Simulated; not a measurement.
Gap of a one-dimensional Ba body, 2 atoms a period at several levels, all on one geometry.

```xyz
2
Lattice="14.0000 0.0000 0.0000 0.0000 11.0000 0.0000 0.0000 0.0000 4.4871" Properties=species:S:1:pos:R:3 pbc="T T T"
Ba     5.1163     5.5000     0.0000
Ba     8.8837     5.5000     2.2436
```

Levels: PBE (plane waves to 420 eV, PAW); PBE with spin-orbit coupling; r2SCAN (plane waves to 500 eV, PAW). Unmarked values and the geometry are of the first. Mesh 1×1×50. No spin polarisation. Isolated but for its images some 11 Å away. A hypothetical model. Symmetry and one short period hold its shape; lower forms weren't sought. Pairing along the axis, which can open a gap, is among the distortions not tried.

```tsv
level	gap (eV)
PBE	0.10
PBE+SOC	0.10
r2SCAN	(withheld)
```

Fill in the missing entries.


- r2SCAN, gap (eV): 0.09
